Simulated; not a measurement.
Several settings converged on Zr2Al3Zn (R-3m, 6 atoms in the cell)

```yaml
crystal:
  lattice:
    - [2.63996, 1.52418, 4.22622]
    - [-2.63996, 1.52418, 4.22622]
    - [0.00000, -3.04836, 4.22622]
  atoms:
    - { symbol: Zr, position: [0.62451, 0.62451, 0.62451] }
    - { symbol: Zr, position: [0.37549, 0.37549, 0.37549] }
    - { symbol: Al, position: [0.00000, 0.50000, 0.00000] }
    - { symbol: Al, position: [0.00000, 0.00000, 0.50000] }
    - { symbol: Al, position: [0.50000, 0.00000, 0.00000] }
    - { symbol: Zn, position: [0.00000, 0.00000, 0.00000] }
```

Base method: LDA (PW92), default PAW files made with PBE (plane waves).

Base settings: basis.ecutwfc = 420 eV; kpoints.mp_grid.grid = 8 8 8; hamiltonian.xc = lda; hamiltonian.pseudopotentials = {kind: paw} (the program's default PAW files); scf.occupations.method = gaussian; scf.occupations.width = 0.1 eV.

Core times come from one kind of shared machine, to one figure; runs under 30 s give none.

**Zone-centre phonons against the cutoff**

In this ladder: phonons.method = dfpt.

The mesh stays at the base's, so the ladder's end is converged at best in this setting alone.

Frequencies are those of the unrelaxed cell, without the LO-TO term of polar crystals.

Only quantities that move along the ladder and can be compared are tabulated.

| basis.ecutwfc | highest zone-centre frequency (cm⁻¹) | lowest optical frequency (cm⁻¹) | core time / last (rough) |
|---|---|---|---|
| 210 eV | 482.9 | 140.8 | 0.2 |
| 250 eV | 446.1 | 114.4 | 0.2 |
| 355 eV | 459.4 | 118.0 | 0.5 |
| 420 eV | 457.1 | 117.9 | 1 |

Coarsest basis.ecutwfc that holds the lowest optical frequency within 5 cm⁻¹ of the last step, with all finer ones: 250 eV, at about 0.2 of the last step's time; the step before is off by 23 cm⁻¹.

Coarsest basis.ecutwfc that holds the highest zone-centre frequency within 10 cm⁻¹ of the last step, with all finer ones: 355 eV; the step before is off by 11 cm⁻¹.

**The force threshold of a relaxation**

On Zr₂Al₃Zn (R3m, 6 atoms in the cell): one atom moved by 0.15 angstrom.

In this ladder: relax = atoms.

The mesh stays at the base's, so the ladder's end is converged at best in this setting alone.

Only quantities that move along the ladder and can be compared are tabulated.

| relax.f_tol | largest force left (eV/Å) | relaxation steps | core time / last (rough) |
|---|---|---|---|
| 0.2 eV/Å | 0.0354 | 3 | 0.6 |
| 0.1 eV/Å | 0.0354 | 4 | 0.8 |
| 0.05 eV/Å | 0.0354 | 4 | 0.8 |
| 0.02 eV/Å | 0.0006 | 4 | 0.8 |
| 0.005 eV/Å | 0.0007 | 5 | 1.0 |
| 0.001 eV/Å | 0.0007 | 5 | 1 |

Coarsest relax.f_tol that holds the largest force left within 0.01 eV/Å of the last step, with all finer ones: 0.02 eV/Å; the step before is off by 0.035 eV/Å.

On the base run: the starting cell comes from a database of computed structures (which also holds hypothetical and non-ambient phases and stackings), without a prior relaxation at this level. Its lattice was rescaled by up to half a per cent. In the base run, with a pressure of about -3 GPa the cell is away from its equilibrium volume at this level.

Keys are those of the program.
